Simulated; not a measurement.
Start of a relaxation of a free linear chain of Pd atoms:

```yaml
crystal:
  lattice:
    - [11.00000, 0.00000, 0.00000]
    - [0.00000, 11.00000, 0.00000]
    - [0.00000, 0.00000, 5.00000]
  atoms:
    - { symbol: Pd, position: [0.50000, 0.50000, 0.00000], spin: 0.6 }
    - { symbol: Pd, position: [0.50000, 0.50000, 0.50000], spin: 0.6 }
```

Method: PBE (plane waves to 420 eV, PAW). Mesh 1×1×60. Collinear spin, started with parallel moments. It repeats along c; a and b span vacuum. A hypothetical model. Fermi–Dirac width 0.02 eV. Atoms and the period are free, but the symmetric start puts no force on the atoms, so the chain can't buckle or dimerise and only the period changes.

Question: What does it relax into, and how much energy is released?

Answer: The free energy falls by 0.019 eV a period. The chain stays ferromagnetic, with 1.40 μB a period.

```yaml
crystal:
  lattice:
    - [11.00000, 0.00000, 0.00000]
    - [0.00000, 11.00000, 0.00000]
    - [0.00000, 0.00000, 4.88795]
  atoms:
    - { symbol: Pd, position: [0.50000, 0.50000, 0.00000] }
    - { symbol: Pd, position: [0.50000, 0.50000, 0.50000] }
```
